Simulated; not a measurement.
Defect: interstitial H in rock-salt TaC, neutral cell. The step: H moves alone to another site (a rearrangement that moves the defect's centre by under 1 Å); the atom moves 0.83 Å along (-0.11, -0.11, -0.11) of the unit cell; the moving atom starts with neighbours C at 1.16; 3 Ta at 1.97 Å and ends with 4 C at 2.00; 4 Ta at 1.96 Å. DFT values are from the program (plane-wave PAW, 420 eV unless said) in a cell of 64 host sites, spin-restricted, static, with no finite-size correction. Sites that were not tried may lie lower. For the PBE band: the saddle point's order was not checked, and it lies on a symmetry element of the cell, where a band can be held.

```tsv
Level	Forward barrier (eV)	Cost of the band or of the saddle's single point
PBE, a 3×3×3 k-point mesh shifted by half a step, band relaxed	0.33	very roughly 2.9 core-hours
PBE, a 4×4×4 k-point mesh shifted by half a step, same geometries	0.38	roughly 18 core-minutes
r2SCAN at 500 eV, a 3×3×3 k-point mesh shifted by half a step, same geometries	(withheld)	very roughly 18 core-minutes
```

Task: Some entries are withheld; supply them.

Result: 
- r2SCAN at 500 eV, a 3×3×3 k-point mesh shifted by half a step, same geometries, Forward barrier (eV): 0.41

The program is a code for electronic structure.
